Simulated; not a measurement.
Adsorption energy and surface dipole of N on monolayer 1H MoS2, one in a 3x3 cell, started at the site 'top S', worked from the runs' numbers; total energies count from the potentials' own zero.

Host crystal: monolayer 1H MoS2, with a band gap (PBE, scalar-relativistic without spin-orbit coupling).

These are RPBE, at the PBE geometry (plane waves to 420 eV, PAW) values and carry that method's errors.

Model: 28-atom slab, 2x2x1 mesh, Fermi-Dirac 0.01 eV, dipole correction, single point; on the structure that PBE left under its start's symmetry; spin-polarised, ending with about 1.0 μB a cell; orders that need a larger cell were not tried, no spin-orbit, no U, no dispersion correction. The program's check for a lower electronic state was not made. At the end it is bonded to S. In PBE it is, or lies within 0.03 eV of, the lowest of the starts that converged; the order may differ at this level.

| quantity | value |
|---|---|
| slab with the adsorbate | -61372.315 eV |
| clean slab, same cell and mesh | -60990.444 eV |
| reference, ½ N2(g) | -385.754 eV |
| area of the cell | 79.05 Å² |
| change of the step from the bottom to the top vacuum level | 0.593 eV |

What is the adsorption energy against this reference?

E(slab + adsorbate) − E(slab) − E(reference) = 3.88 eV, so in this state the adsorbate is less stable than in the reference, at a coverage of 1.27 a nm².

What dipole does adsorption add to the slab along the outward normal (Helmholtz relation, ε₀ = 0.005526 e/(V·Å))?

p = −ε₀·A·ΔV = -0.259 e·Å = -1.24 D; its negative end points to the vacuum, which raises the vacuum level.
